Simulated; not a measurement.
System: Al vacancy in zinc-blende AlSb (charge state -3). The step: a nearby Al atom hops onto the vacant site; the atom moves 4.24 Å along (0.00, 0.48, -0.48) of the unit cell; the moving atom starts with neighbours Sb at 2.67, Sb at 2.71, 2 Sb at 2.73 Å and ends with Sb at 2.67, Sb at 2.71, 2 Sb at 2.73 Å. DFT values are from the program (plane-wave PAW, 420 eV unless said) in a cell of 64 host sites, spin-restricted, static, with no finite-size correction. The charge state is imposed; whether it is stable for some Fermi level was not computed. Forms of the defect that were not tried may lie lower. For the PBE band: the saddle point's order was not checked.

| Level | Forward barrier (eV) | Cost of the band or of the saddle's single point |
|---|---|---|
| CHGNet universal potential (has no charge state), its own band | 0.47 | - |
| PBE, one k-point at (0.250, 0.250, 0.250), band relaxed | 1.53 | very roughly 2.3 core-hours |
| PBE, a 2×2×2 k-point mesh shifted by half a step, same geometries | 1.52 | roughly 6 core-minutes |
| r2SCAN at 500 eV, one k-point at (0.250, 0.250, 0.250), same geometries | … | about 2.6 core-minutes (a rough figure) |

Question: Some entries are withheld; supply them.

Answer: 
- r2SCAN at 500 eV, one k-point at (0.250, 0.250, 0.250), same geometries, Forward barrier (eV): 1.73

The program is a first-principles code.
